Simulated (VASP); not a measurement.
# InSb: transverse stress against strain

InSb (zinc blende, F-43m, 35.218 Å³/atom and stress up to 0.03 GPa in the relaxed cell, cube axes along x, y and z) under an equal strain ε along x and y, with z held. r2SCAN in VASP (plane waves, PAW), 480 eV, 8×8×8 Γ-centred mesh, Methfessel-Paxton smearing 0.10 eV; ions are relaxed, or left where forces stay under 0.02 eV/Å, within the symmetry of each cell. Stress is positive for a compressed cell.

Here s stands for strain and y for stress zz.

```
strain (%)  stress zz (GPa)
----------  ---------------
-3.00                     ?
-1.50                  1.11
-1.00                  0.72
-0.50                  0.37
0.00                   0.03
0.50                  -0.28
1.00                  -0.59
1.50                  -0.88
```

Question: Fit y against s with a straight line, and predict the withheld value at s = -3.00.

Answer: Means: s 0, y 0.069. About the means, the sum of products is -4.6200 and the sum of squares of s is 7.0000; the slope is their ratio. Least squares gives y = 0.069 - 0.6600·s. Residuals (row less fit): 0.051, -0.009, -0.029, -0.039, -0.019, 0.001, 0.041; standard error 0.038 (degrees of freedom: 5). The slope gives the elastic constant 2C12 = 66 ± 1 GPa (± standard error of the fit, which holds the terms cut off). At the withheld row, y = 0.069 - 0.6600 × (-3.0) = 2.049 GPa. The calculation gives 2.43 GPa, 0.381 GPa above the prediction (11.5 % of the range of y in the table). The row lies outside the fitted rows, so this is an extrapolation. From the scatter of the fitted rows alone, a prediction at this place has a standard error of 0.059 GPa, so the miss is 6.5 times that.

A polynomial of degree 2 through the 12 other runs of the series gives 2.39 there, so most of the miss is curvature that the fit leaves out. This level leaves no gap over 0.05 eV at strain 0.00, 0.50, 1.00 %. Spin-orbit coupling is left out, which can shift these values for the heavy elements here. Rows are the converged runs of the series near zero and its far end, less any whose ions stayed unrelaxed beside relaxed ones; series whose fitted rows scatter by over a few per cent of the range, as at a crossing or softening among them, aren't shown in this form. Most that stay on the fit to the last digits aren't either.
